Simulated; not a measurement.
Starting structure for F on the 1x1 (100) surface of rock-salt ZrC (cut with top plane C + Zr), one in a 1x1 cell, started at the site 'top Zr'.

Host crystal: rock-salt ZrC, a metal or without a clear band gap (PBE).

```xyz
9
Lattice="3.3297 0.0000 0.0000 0.0000 3.3297 0.0000 0.0000 0.0000 26.5000" Properties=species:S:1:pos:R:3 pbc="T T T"
C      0.0000     0.0000     9.7301
Zr     1.6648     1.6648     9.8094
C      1.6648     1.6648    12.0642
Zr     0.0000     0.0000    12.0905
C      0.0000     0.0000    14.4358
Zr     1.6648     1.6648    14.4095
C      1.6648     1.6648    16.7699
Zr     0.0000     0.0000    16.6906
F      0.0000     0.0000    19.0699
```

The numbers are results of PBE (plane waves to 420 eV, PAW), not measurements.

Set-up: 9 atoms, 7.0 Å thick at the start under the adsorbate (thin: gaps and levels are the slab's own); mesh 8x8x1; 0.1 eV smearing; dipole correction on; 4 atoms held, the rest relaxed; held to the start's symmetry, so lower structures may exist; no spin, no spin-orbit, no U, no dispersion correction. Held atoms (counted from 1): 1, 2, 3, 4.

Task: Which atoms move most when this structure relaxes, how far, and what energy is gained?

Result: the energy falls by 1.66 eV. At the end it is bonded to Zr. In PBE it is, or lies within 0.03 eV of, the lowest of the starts that converged. Moves over a fifth of the largest (Å, atoms counted from 1):

```json
[
 {"atom": "Zr8", "Δx": "0.00", "Δy": "0.00", "Δz": "0.35"},
 {"atom": "F9", "Δx": "0.00", "Δy": "0.00", "Δz": "-0.14"}
]
```

Path of the relaxation:

| step | E − E_final (eV) | largest force component (eV/Å) |
|---|---|---|
| 1 | 1.660 | 5.183 |
| 2 | 0.348 | 3.220 |
| 4 | 0.010 | 0.463 |
| 5 | 0.003 | 0.166 |
| 6 | 0.000 | 0.048 |
| 7 | 0.000 | 0.005 |
